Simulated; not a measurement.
A set of cells, compared by their band gap.

Cell A: SiGe (R-3m), 4 atoms in the cell; this is a structure built by hand that this text hasn't matched to a measured one, k-point mesh 10×10×10 on the run's own vectors.
```
CELL_PARAMETERS angstrom
     -1.98097     3.43115     0.00000
     -3.96195     0.00000     0.00000
     -1.98097     1.14372     6.46380
ATOMIC_POSITIONS crystal
  Si 0.06089 0.06089 0.81734
  Si 0.93911 0.93911 0.18266
  Ge 0.56424 0.56424 0.30729
  Ge 0.43576 0.43576 0.69271
```

Cell B: SiGe (R-3m), 4 atoms in the cell; this is a structure built by hand that this text hasn't matched to a measured one, k-point mesh 10×10×10 on the run's own vectors.
```xyz
4
Lattice="-1.9805 3.4304 0.0000 -3.9611 0.0000 0.0000 -1.9805 1.1435 6.4744" Properties=species:S:1:pos:R:3 pbc="T T T"
Si    -1.9805     1.1435     0.3735
Ge    -1.9805     1.1435     2.7992
Ge    -5.9416     3.4304     3.6751
Si    -5.9416     3.4304     6.1009
```

Computed with an electronic-structure code (plane waves, PAW), the program's default PAW set, cutoff 500 eV. The structures are at rest with PBE; other levels are single points on them. Neutral cells; Fermi-Dirac smearing of at most 0.05 eV in the solids, energies taken to zero width. The lattices are those relaxed with PBE, so at other levels the solids can be strained. Spin-orbit coupling is left out. A dispersion term ran beside these levels; it doesn't touch the electrons. Gaps are highest filled to lowest empty Kohn-Sham level on the run's k-point mesh, states of defects and surfaces included; edges off the mesh make the true gap smaller, and under 0.08 eV counts as none.

Problem. Predict the band gap (eV) of each cell with r2SCAN.

Solution. 
```tsv
cell	r2SCAN
A	0.60 (indirect)
B	0.65 (indirect)
```

With r2SCAN the value of B exceeds that of A by 0.05 eV.

The program is a quantum-chemistry and plane-wave code.
